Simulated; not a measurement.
# Rh: response to strain

Consider Rh in the fcc (Cu type) structure (space group Fm-3m, No. 225; relaxed with 0.1 eV smearing).

```
CELL_PARAMETERS angstrom
      0.00000     1.91608     1.91608
      1.91608     0.00000     1.91608
      1.91608     1.91608     0.00000
ATOMIC_POSITIONS crystal
  Rh 0.00000 0.00000 0.00000
```

Cartesian axes are those of the cell as printed.

Strains are applied to the cell and any free atomic positions relax.

Levels (PAW, earlier PAW set): PBE (420 eV, scalar-relativistic without spin-orbit coupling); PBEsol (420 eV, without spin-orbit coupling).

The base cell above is that of PBE; each level relaxes its own structures.

Notes on the quantities. pressure: mean of the normal stresses, compression positive.

```csv
case,"pressure, PBE","pressure, PBEsol"
uniaxial strain ε_zz = +2.20 %,-5.2 GPa,-6.0 GPa
"strain tensor (xx, yy, zz, yz, xz, xy) = (−0.63, −1.70, +0.54, +0.52, +2.07, −0.55) %",5.6 GPa,6.4 GPa
"strain tensor (xx, yy, zz, yz, xz, xy) = (−0.03, +0.05, +1.14, +0.60, +0.99, −0.19) %",-2.7 GPa,-3.1 GPa
```

The two levels differ by at most about 0.8 GPa. They put the cases in the same order.

Stability against distortions was not tested. The final runs are not spin-polarised. Rh lies near a magnetic instability that expansion can trigger; it was not tested.
